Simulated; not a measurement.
TiSi (model structure, started from the NiAs type, P6₃/mmc, No. 194, 4 atoms in the cell): properties by level of theory

```
level (code)         lattice parameter a (Å)  c axis length (Å)  enthalpy of formation (eV/atom)
-------------------  -----------------------  -----------------  -------------------------------
PBE                           3.479              6.495                                ?
PBEsol                        3.416              6.506                           -0.416
PBE-D3(BJ)                    3.393              6.518                           -0.410
```

Task: Fill in the missing entries.

Result: 
- PBE, enthalpy of formation (eV/atom): -0.380

The program's density-functional and Hartree–Fock values are scalar-relativistic unless marked +SOC, with PAW data made under PBE.

A model structure was made by putting elements into a prototype or built by hand; it is no filed structure, need not be a known phase, and can be a saddle point held by its symmetry.
